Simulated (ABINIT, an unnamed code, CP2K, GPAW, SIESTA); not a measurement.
## One structure in several programs: a (100) slab of Ca (cut from a parent of space group no. 225; 4 atoms in the cell)

Self-consistent single point.

```xyz
4
Lattice="3.9434 0.0000 0.0000 -3.9434 3.9434 0.0000 0.0000 0.0000 24.3653" Properties=species:S:1:pos:R:3 pbc="T T T"
Ca    -0.0645    -0.0002    10.8465
Ca     2.0013     1.9825     7.9735
Ca     0.0141     0.0108    16.3374
Ca     1.9926     1.9503    13.5731
```

Shared settings, as the unnamed code writes them: kpoints.mp_grid.grid = 6 4 1; scf.occupations.method = fermi_dirac; scf.occupations.width = 0.1 eV. Potentials and cutoffs stand in the table.

```json
[
 {"code": "SIESTA", "model": "GGA PBEsol, numerical atomic orbitals TZP, PseudoDojo PBEsol standard norm-conserving potentials (rewritten from UPF to PSML)", "largest force (eV/Å)": "0.291", "cutoff": "grid 400 Ry"},
 {"code": "ABINIT", "model": "PBEsol, PAW (JTH v2.0 PBE PAW, files made for PBE)", "largest force (eV/Å)": "0.241", "cutoff": "20 Ha"},
 {"code": "unnamed code", "model": "PBEsol, PAW files made with PBE", "largest force (eV/Å)": "0.242", "cutoff": "default"},
 {"code": "GPAW", "model": "PBEsol, GPAW PAW datasets PBEsol (made by gpaw-setup)", "largest force (eV/Å)": "0.235", "cutoff": "550 eV"},
 {"code": "CP2K", "model": "PBEsol, GPW, DZVP-MOLOPT-SR-GTH basis, GTH-PBE potentials (GTH_POTENTIALS)", "largest force (eV/Å)": "0.223", "cutoff": "grid 500 Ry"}
]
```

Size of the force on each atom (eV/Å): Sizes of forces hide their directions.

```
code      Ca1    Ca2    Ca3    Ca4
------  -----  -----  -----  -----
SIESTA  0.264  0.161  0.291  0.120
ABINIT  0.216  0.241  0.157  0.130
unnamed  0.216  0.242  0.158  0.129
GPAW    0.217  0.235  0.151  0.130
CP2K    0.223  0.154  0.058  0.125
```

The spread over the programs that give each value: largest force within 0.068 eV/Å.

SIESTA and CP2K use small atom-centred bases, whose incompleteness enters pressures, forces and empty levels differently from a plane-wave cutoff. In the force vectors, SIESTA (by 0.446) and CP2K (by 0.102) lie more than 0.08 eV/Å from the median of the plane-wave programs.

The shared mesh is coarse (it stands for a supercell whose shortest vector is 18 Å), so the values are not converged in it.

The starting cell comes from a database of computed structures (which also holds hypothetical and non-ambient phases and stackings), without a prior relaxation at this level. The slab is cut from that crystal, and its faces are unrelaxed. Its atoms were displaced at random.

Keys are those of the unnamed code.
